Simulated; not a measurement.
A periodic model of amorphous Ta$_{20}$Si$_{7}$N$_{23}$Cu:

```
CuTa20N23Si7
1.0
    8.63950     0.00000     0.00000
    0.00000     8.63950     0.00000
    0.00000     0.00000     8.63950
Ta Si N Cu
20 7 23 1
Cartesian
  5.90964   1.70614   5.07587
  2.10813   2.99890   4.10091
  0.86207   1.76197   0.72241
  6.71517   2.41731   2.26934
  0.38106   0.46928   3.25366
  2.17802   5.91022   3.93450
  5.60102   7.32725   5.72137
  4.94726   6.36318   0.32549
  0.02407   7.29177   5.54905
  6.33143   4.60911   6.93877
  3.58576   3.85080   1.02245
  7.37642   5.23278   3.48887
  4.07765   0.93544   2.88257
  3.72648   3.12660   6.63535
  1.34793   4.39073   7.63652
  6.43115   7.88726   2.33984
  0.10013   1.68167   5.99377
  3.82446   0.79878   8.51105
  6.59541   0.51009   8.07276
  2.96061   6.70282   6.79635
  7.68669   2.95168   8.07290
  2.30949   6.95524   1.49847
  2.42681   0.42509   5.44016
  1.42899   8.63127   7.53009
  0.16873   3.99958   1.68955
  4.45018   4.40275   4.50288
  7.59259   5.76643   0.43366
  3.88851   7.94884   1.54359
  1.83944   7.89069   4.23702
  3.61833   1.64071   4.82672
  5.99371   3.75034   3.93396
  2.57495   2.60703   8.44504
  7.64366   0.63278   1.44057
  5.41972   8.50501   4.06431
  7.03681   5.90651   5.49581
  3.39274   4.32400   3.04078
  5.08458   1.68316   7.13196
  2.04049   1.53529   2.50587
  8.01564   7.30594   3.55075
  4.77160   7.83639   7.51244
  4.81937   4.35039   8.17170
  2.75820   5.84574   0.12657
  1.27261   5.74117   6.00876
  4.01126   6.13353   4.89617
  6.23208   5.84862   1.87319
  1.62777   3.10144   6.05835
  7.72812   1.79051   4.05958
  4.81011   2.18999   1.43275
  0.70006   4.50637   3.38147
  7.17348   0.09173   6.16406
  0.23284   7.68521   0.66525
```

Method: PBE, scalar-relativistic without spin-orbit coupling (plane waves to 420 eV, PAW). Neutral cell, pressure and levels at fixed geometry: a 2×2×2 Γ-centred mesh; Fermi-Dirac width 0.1 eV; no spin polarisation.

The cell was made by melting and quenching with the CHGNet potential and then relaxed with DFT. N atoms were pushed apart under 1.9 Å during the dynamics, to hinder bonds among them. The hot cell started wider than the set density and was brought back towards it in steps. It is the lowest in DFT energy of 2 quenches. It is a model cell: composition and starting density were chosen by hand, and all elements were melted together. No dispersion term was used. Its density started from a set value of 12.41 and ended at 10.82 g/cm³. The simulated quench (nominally 320 K/ps over its main leg) is rapid and tends to freeze in more defects than a deposited or slowly cooled glass has. One small periodic cell is one sample of the glass; other quenches scatter about these values. The volume was free in the relaxation, at fixed shape.

Question: Give the pressure and the spacing of the highest filled and lowest empty levels.

Answer: 
- Pressure on a 2×2×2 Γ-centred mesh: 1.9 kbar (a residue, since the volume was relaxed on a coarser k-point sampling)
- Largest force and stress component on that mesh (the relaxation ran on one k-point at (1/4, 1/4, 1/4)): 0.38 eV/Å and 3.0 GPa
- Gap on a 2×2×2 Γ-centred mesh (PBE): none; the bands overlap by 0.03 eV (the highest filled level lies above the lowest empty one at another k-point), so the model is a metal

Bonds are counted up to Ta-Ta 3.12 Å, Ta-Si 2.78 Å, Ta-N 2.52 Å, Ta-Cu 3.01 Å, Si-Si 2.60 Å, Si-N 2.16 Å, Si-Cu 2.67 Å, N-N 1.70 Å, N-Cu 2.44 Å, Cu-Cu 2.90 Å. Two cations that share two anions don't count as bonded, nor two that share one unless they lie closer than Ta-Ta 3.04 Å, Ta-Si 2.71 Å, Ta-Cu 2.93 Å, Si-Si 2.38 Å, Si-Cu 2.60 Å, Cu-Cu 2.82 Å.
